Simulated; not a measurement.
SiC (wurtzite, 2H), cut as (11-20) film, 6 layers, bare; geometry relaxed with PBE. The relaxation kept the symmetry of its start, so a lower minimum of less symmetry isn't excluded. The in-plane lattice is held at the bulk value. The smallest surface cell admits no reconstruction. With PBE run with an electronic-structure code the gap on the k-mesh of the run is 1.69 eV. k-points: Γ-centred 5×5×1 mesh; occupations: Fermi-Dirac, 0.020 eV; spin polarisation not allowed. Spin-orbit coupling is left out.

Problem. What gap does the program with HSE06 give on the same geometry and mesh?

Solution. 2.51 eV, wider by 0.82 eV.
